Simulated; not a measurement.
ZrN, point defects

Take an 8-atom supercell of ZrN in the rock salt structure (space group Fm-3m, No. 225) at its relaxed geometry as the base.

```
ZrN
1.0
   -4.59522     0.00000     0.00000
    0.00000     0.00000     4.59522
    0.00000     4.59522     0.00000
N Zr
4 4
Direct
  0.00000   0.00000   0.00000
  0.50000   0.00000   0.50000
  0.50000   0.50000   0.00000
  0.00000   0.50000   0.50000
  0.50000   0.50000   0.50000
  0.00000   0.50000   0.00000
  0.00000   0.00000   0.50000
  0.50000   0.00000   0.00000
```

One neutral defect a cell, atoms relaxed at fixed cell.

Calculations: PBE (PAW, no spin-orbit coupling), earlier PAW set.

| variant | pressure | largest displacement of a host atom from its site in the perfect cell |
|---|---|---|
| perfect supercell | 0.0 GPa | – |
| N interstitial (started 1.99 Å from the nearest host atom), symmetric start | 31.9 GPa | 0.25 Å |
| Zr interstitial (started 1.80 Å from the nearest host atom) | 80.2 GPa | 0.34 Å |
| Li interstitial (started 1.80 Å from the nearest host atom) | … | … |
| H interstitial (started 1.99 Å from the nearest host atom) | 7.1 GPa | 0.13 Å |
| N vacancy | -0.3 GPa | 0.00 Å |

### Question
Some entries are withheld; estimate them.

### Answer

- Li interstitial (started 1.80 Å from the nearest host atom), pressure: 18.8 GPa
- Li interstitial (started 1.80 Å from the nearest host atom), largest displacement of a host atom from its site in the perfect cell: 0.20 Å

In so small a cell the defect repeats every few ångströms: this is an ordered compound, not a dilute defect. Each Zr next to the N vacancy lies midway between two vacancies, so symmetry holds it in place: the 0.00 Å doesn't show that atoms around a dilute vacancy stay put. Defects with a symmetric start kept the site's symmetry and may sit on a saddle; the others started slightly shaken. The final runs are not spin-polarised. An odd electron count without spin: Zr4N5, LiZr4N4, Zr4HN4 and Zr4N3.
